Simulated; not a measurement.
For CsCl-type TiCo, rVV10 (PAW) gives:

| Item | Value |
|---|---|
| lattice constant a | 2.982 Å |
| bulk modulus B0 | 179 GPa |
| enthalpy of formation | -0.395 eV/atom |

Task: What does r²SCAN (PAW) give for the same quantities?

Result: 
- lattice constant a: 2.951 Å (decreases by 1.0 %)
- bulk modulus: 193 GPa (goes up by 7.8 %)
- formation enthalpy: -0.271 eV/atom (moves by +0.124 eV/atom)

For comparison: lattice constant a 2.995 Å (measured, room temperature, not corrected to a static lattice; as tabulated in Yamada et al. (2019), arXiv:1910.09660); bulk modulus 154 GPa (measured, room temperature, not corrected to a static lattice; as tabulated in Yamada et al. (2019), arXiv:1910.09660); formation enthalpy -0.428 ± 0.009 eV/atom (measured, 298 K, copied from a table, unchecked, no zero-point or thermal correction; as tabulated in Wang et al. (2021), doi:10.1038/s41598-021-94550-5).

Changes are worked out from the printed values.

Unless a cell is named, each level is at its own relaxed cell (rVV10 13.26, r²SCAN 12.85 Å³/atom).

The crystal itself was run without spin with rVV10, r²SCAN; a magnetic state was not tried in these runs.

The program's density-functional and Hartree–Fock values are scalar-relativistic unless marked +SOC, with PAW data made under PBE.
